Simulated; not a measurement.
Worked example: relaxation of the atoms of VS (P3m1, 4 atoms in the cell).

Computed with LDA (PW92), default PAW files made with PBE (plane waves).

The change in words: one atom moved by 0.15 angstrom; relax: default → atoms; relax.f_tol: default → 0.02 eV/Å. Reference geometry:
```xyz
4
Lattice="3.1603 0.0000 0.0000 -1.5801 2.7369 0.0000 0.0000 0.0000 6.1087" Properties=species:S:1:pos:R:3 pbc="T T T"
V      0.0000     0.0000     0.0000
V      0.0000     0.0000     3.0544
S      1.5801     0.9123     1.5272
S      0.0000     1.8246     4.5816
```

Reference input (self-consistent single point, DFT, LDA (PW92), plane waves, default PAW files made with PBE): basis.ecutwfc = 30.9 Ry; kpoints.mp_grid.grid = 12 12 6; hamiltonian.xc = lda; hamiltonian.pseudopotentials = {kind: paw} (the program's default PAW files); scf.occupations.method = fermi_dirac; scf.occupations.width = 0.0073 Ry. This run's input differs from it in these lines:

```diff
@@ -7,3 +7,3 @@
   atoms:
-    - { symbol: V, position: [0.000000, 0.000000, 0.000000] }
+    - { symbol: V, position: [0.000000, 0.000000, 0.024555] }
     - { symbol: V, position: [0.000000, 0.000000, 0.500000] }
@@ -20,2 +20,4 @@
   occupations: { method: fermi_dirac, width: 0.0073 Ry }
+relax:
+  f_tol: 0.02
 output:
```

Log, with long lists cut:

```
   [... SCF lines of the steps left out ...]
relax step   1: F+E_penalty+E_count = -7464.22403951 eV  Δ(F+E_penalty+E_count) = +0.000e0 eV  max|allowed force component| = 1.344e0 eV/Å  Δτ_max = 0.0000 Å  (6 SCF iters, dr2 threshold 1.00e-5 eV, accepted)
relax step   2: F+E_penalty+E_count = -7464.28123005 eV  Δ(F+E_penalty+E_count) = -5.719e-2 eV  max|allowed force component| = 8.598e-1 eV/Å  Δτ_max = 0.0395 Å  (6 SCF iters, dr2 threshold 1.00e-4 eV, accepted)
relax step   3: F+E_penalty+E_count = -7464.32398348 eV  Δ(F+E_penalty+E_count) = -4.275e-2 eV  max|allowed force component| = 7.588e-3 eV/Å  Δτ_max = 0.0724 Å  (6 SCF iters, dr2 threshold 4.62e-5 eV, accepted)
relax step   4: F+E_penalty+E_count = -7464.32398359 eV  Δ(F+E_penalty+E_count) = -1.077e-7 eV  max|allowed force component| = 7.608e-3 eV/Å  Δτ_max = 0.0000 Å  (6 SCF iters, accepted)
the relaxation is at rest under the 6 symmetry operations that the run kept from its start: a minimum is not shown …
Free energy (F): -7464.323984 eV
Internal energy: -7464.222403 eV  (E = F + TS)
E sigma→0 (E₀):  -7464.273193 eV
Entropy (-TS):   -0.101581 eV (-25.395 meV/atom)
Fermi energy:    15.197875 eV
--- Forces (eV/Å), atoms counted from 1 ---
  atom   1  V      0.00000000    -0.00000000    -0.00760773
  atom   2  V     -0.00000000     0.00000000    -0.00281546
  atom   3  S     -0.00000000     0.00000000     0.00708951
  atom   4  S      0.00000000    -0.00000000     0.00333417
--- Stress (GPa, compression-positive) ---
       -9.223583       0.000000      -0.000000
   [... lines left out ...]
  atoms:
    - { symbol: V, position: [-1.5123257899216935e-18, -7.561630145958631e-19, 0.00624611969922125] }
    - { symbol: V, position: [5.104970196262469e-19, 2.5524855019682886e-19, 0.5061803011550342] }
    - { symbol: S, position: [0.6666666666666666, 0.3333333333333332, 0.25604636697245226] }
    - { symbol: S, position: [0.3333333333333333, 0.6666666666666665, 0.7560822121732919] }
```

The run converged.  The full log also holds: “iter 5 did not close the SCF: its close was put off for the readings that it lacked (scf_convergence_deferred on its scf_iter line)”. The full log also holds: “iter 3 did not close the SCF: its close was put off for the readings that it lacked (scf_convergence_deferred on its scf_iter line)”.

Summary of the result:
* **Free energy E − TS (on the zero of these files)**: -7464.3240 eV
* **Fermi level (on the code's own zero)**: 15.20 eV
* **Pressure**: -9.79 GPa
* **Largest force (vector length)**: 0.008 eV/Å
* **Relaxation steps**: 4

The starting cell comes from a database of computed structures (which also holds hypothetical and non-ambient phases and stackings), without a prior relaxation at this level. Its lattice was rescaled by up to half a per cent. For this run, on top of that: one atom moved by 0.15 angstrom. Spin polarisation is off, so a magnetic state, if there is one, cannot be reached. The relaxation keeps the symmetry of its start, so its end need not be a minimum. The program's pressure includes its estimate of the finite-basis (Pulay) stress.

Cost on one core of a shared machine: roughly 50 s.

Keys are those of the program.
